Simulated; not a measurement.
```
CELL_PARAMETERS angstrom
     -4.04168     0.01511    -6.70975
      4.04168     0.01511    -6.70975
      4.04168    -7.04028     0.01582
ATOMIC_POSITIONS crystal
  Sn 0.27925 0.65004 0.15529
  Sn 0.80533 0.12396 0.15529
  Sn 0.30369 0.63640 0.66729
  Si 0.80607 0.11919 0.68688
  Sn 0.71225 0.35757 0.35468
  Si 0.21333 0.87776 0.33557
  Si 0.71453 0.36209 0.82276
  Si 0.18485 0.89176 0.82276
  Si 0.89379 0.55737 0.33642
  Si 0.39122 0.05573 0.33549
  Si 0.88510 0.54931 0.83048
  Si 0.37979 0.05462 0.83048
  Si 0.10138 0.44031 0.16372
  Si 0.60403 0.93766 0.16372
  Si 0.10986 0.44241 0.66745
  Si 0.61553 0.94383 0.67170
```

The mixing enthalpy is taken against the end members in the hexagonal diamond (lonsdaleite) type (which need not be the stable form of every end member), relaxed in the same cell and mesh.

Levels used, each named beside its values: PBE (plane waves to 420 eV, PAW); PBE with spin-orbit coupling (plane waves to 420 eV, PAW); HSE06 (plane waves to 420 eV, PAW). Geometries and values that name no level are of the first. Values not marked SOC have no spin–orbit coupling. Its k-point mesh 4×4×4, Fermi–Dirac width 0.01 eV. HSE06 ran on meshes of its own (3×3×3); its edges and gaps are taken over the mesh and over extra points off it, mostly where PBE has its edges.

Question: Give the composition and order of this alloy cell, and its volume, bond lengths, mixing enthalpy and gap.

Answer: A 16-atom cell of (Si,Sn) started in the hexagonal diamond (lonsdaleite) structure, site fractions Si 0.750, Sn 0.250, short-range order 0.00 among the nearest mixed sites of the first mixed sublattice (0 is random, a negative value favours unlike neighbours), space group Cm at the end.
```
Item                                                                                                    Value
----------------------------------------------------------  -------------------------------------------------
volume per atom                                                                                      23.87 Å³
Si–Si bonds (within 1.22 times the sum of covalent radii)        2.431 Å on average, from 2.356 to 2.481 (18)
Si–Sn bonds (within 1.22 times the sum of covalent radii)        2.564 Å on average, from 2.536 to 2.603 (12)
Sn–Sn bonds (within 1.22 times the sum of covalent radii)         2.715 Å on average, from 2.715 to 2.715 (2)
mixing enthalpy per site of the mixed sublattice                                                      149 meV
departure of the mean lattice parameter from Vegard's line  under 0.15 %, inside the noise of the relaxations
PBE gap over the mesh and listed points off it                                            closed or nearly so
HSE06 gap (3×3×3 mesh)                                                                                0.22 eV
PBE+SOC gap over the mesh and listed points off it                                        closed or nearly so
```
